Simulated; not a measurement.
**GaSe, pressure series**

Take GaSe in the beta-GaS type structure (space group P6_3/mmc, No. 194; a = 3.754 Å, c = 16.118 Å; layered, stacked along the Cartesian z axis) as the base.

Cell and atoms are relaxed at each pressure.

Calculations: r2SCAN+rVV10, PAW, 500 eV (no spin-orbit coupling).

```csv
change,band gap,lattice parameter a
base,1.47 eV,375.4 pm
pressure −1 GPa,?,377.7 pm
pressure 0.9 GPa,1.37 eV,373.5 pm
pressure 2.1 GPa,1.26 eV,371.2 pm
pressure 4.5 GPa,1.09 eV,367.0 pm
pressure 9 GPa,0.75 eV,360.4 pm
pressure 15 GPa,?,?
pressure 22.5 GPa,zero,345.3 pm
pressure 30 GPa,zero,338.6 pm
```

Question: Fill in the withheld entries from the trend.

Answer: 
- pressure −1 GPa, band gap: 1.60 eV
- pressure 15 GPa, band gap: 0.41 eV
- pressure 15 GPa, lattice parameter a: 353.0 pm

A case with no gap was solved on a k-mesh chosen for an insulator, which is coarse for it. Load acts through the strain it causes; cell and atoms are relaxed under it. Whether these cells are dynamically stable was not tested. Competing high-pressure phases were not computed. The final runs are not spin-polarised. Gaps under 0.05 eV, about the width of the smearing, are given as zero. The zero or small gap of GaSe under pressure 22.5 GPa and GaSe under pressure 30 GPa can change with the level of theory.
